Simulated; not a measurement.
# fcc Cu (1 1 0) on cubic ZrO2 (1 1 0) (film strained to the substrate, started from cuts of the bulks and a machine-learned relaxation; slabs O16Zr8 and Cu16)

A periodic stack without vacuum, fcc Cu (1 1 0) on cubic ZrO2 (1 1 0) (film strained to the substrate, started from cuts of the bulks and a machine-learned relaxation; slabs O16Zr8 and Cu16): substrate slab O16Zr8, film Cu16, surface cells [[0, -1], [1, -1]] and [[1, 0], [1, 2]], film strained by -0.3 and -0.3 %, outermost planes OZr/OZr and Cu/Cu as cut, which need not be the usual terminations; the oxide slab keeps the ZrO2 formula.

The start was prepared with a machine-learned potential, and the result is one local minimum, with the in-plane cell held and forces under 0.04 eV/Å. The copper film stays close to fcc, but the oxide has left the cubic fluorite arrangement: its Zr planes have become unevenly spaced, so it is no longer cubic ZrO2.

The numbers are results of PBE (plane waves to 420 eV, PAW), not measurements. Scalar-relativistic, without spin–orbit coupling; the runs are not spin-polarised; PBE gaps are too small against experiment. Its k-point mesh 9×5×1, Fermi–Dirac width 0.05 eV.

- interface area = 18.5 Å²
- period = 25.86 Å
- heights between the nearest atoms of the two slabs at the two interfaces = 2.01 and 2.01 Å
- Cu–Zr contacts across the interfaces within 1.22 times the sum of covalent radii = 10, mean 3.21 Å
- Cu–O contacts across the interfaces within 1.22 times the sum of covalent radii = 4, mean 2.04 Å

```
Cu2ZrO2
1.0
    3.61622    -0.00036    -0.10160
    3.61548     5.11546    -0.14611
    0.75833     0.62128    25.84927
O Zr Cu
16 8 16
Direct
  0.24436   0.33831   0.10608
  0.76622   0.31698   0.03417
  0.27969   0.80336   0.03282
  0.73850   0.84409   0.10274
  0.32099   0.26108   0.24904
  0.89441   0.18786   0.17587
  0.39880   0.68376   0.18004
  0.81724   0.76485   0.24840
  0.36938   0.21206   0.39206
  0.94397   0.13776   0.31899
  0.44762   0.63418   0.31985
  0.86542   0.71592   0.38824
  0.49033   0.09017   0.53359
  0.01390   0.06717   0.46177
  0.51943   0.56176   0.46496
  0.97722   0.60349   0.53483
  0.01719   0.06549   0.09682
  0.00424   0.57851   0.04126
  0.11467   0.96744   0.24363
  0.09587   0.48674   0.18330
  0.16811   0.91325   0.38496
  0.14970   0.43209   0.32439
  0.25320   0.82778   0.52661
  0.24076   0.34035   0.47078
  0.74213   0.33932   0.66033
  0.24136   0.84020   0.65817
  0.99124   0.59048   0.61378
  0.48589   0.09603   0.61249
  0.24969   0.83166   0.75923
  0.74962   0.33186   0.76003
  0.49557   0.08580   0.70877
  0.99556   0.58597   0.70943
  0.75795   0.32347   0.85888
  0.25795   0.82331   0.85825
  0.00360   0.57780   0.80843
  0.50370   0.07759   0.80764
  0.26296   0.81817   0.95393
  0.76819   0.31272   0.95518
  0.51170   0.06967   0.90735
  0.01254   0.56876   0.90951
```
